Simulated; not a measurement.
LiF (Fm-3m) under biaxial stress in (001) (compression positive): band gap by PBE, rigid bands (plane waves, PAW, scalar-relativistic). The unloaded cell, whose axes the loads refer to:

```cif
data_F4Li4
_chemical_formula_sum 'Li4 F4'
_space_group_name_H-M_alt 'Fm-3m'
_space_group_IT_number 225
_space_group_name_Hall '-F 4 2 3'
_cell_length_a 4.00789
_cell_length_b 4.00789
_cell_length_c 4.00789
_cell_angle_alpha 90.000
_cell_angle_beta 90.000
_cell_angle_gamma 90.000
loop_
_atom_site_label
_atom_site_type_symbol
_atom_site_symmetry_multiplicity
_atom_site_Wyckoff_symbol
_atom_site_fract_x
_atom_site_fract_y
_atom_site_fract_z
_atom_site_occupancy
Li1 Li 4 a 0.00000 0.00000 0.00000 1
F1 F 4 b 0.50000 0.50000 0.50000 1
```
(The calculation used a cell of 2 atoms; values per cell refer to that cell.)

| biaxial stress in (001) (compression positive) (GPa) | volume per atom (Å³) | band gap (eV) |
|---|---|---|
| -3.6 | 8.39 | 8.80 |
| -2.4 | 8.25 | 8.97 |
| -1.2 | 8.14 | ? |
| 0 | 8.05 | 9.22 |
| 1.2 | 7.96 | 9.30 |
| 2.4 | 7.89 | 9.36 |
| 3.6 | 7.82 | 9.42 |

Problem. Fit a straight line to band gap against the load over the rows given, and predict the row at -1.2 GPa.

Solution. The means are x̄ = 0.200 GPa and ȳ = 9.1783; Σ(x − x̄)(y − ȳ) = 3.314 and Σ(x − x̄)² = 38.64, so the slope is 85.8 meV per GPa, and the rows given lie within 59 meV of the line. At -1.2 GPa the line gives 9.06 eV; the calculation gives 9.11 eV, 0.57 % from it.

Spin-orbit coupling is left out. Stresses and pressures are the targets of the relaxation. Gaps are resolved to about 0.01 eV. The structure type is held at every load. Geometry: cell and atoms relaxed with PBEsol.
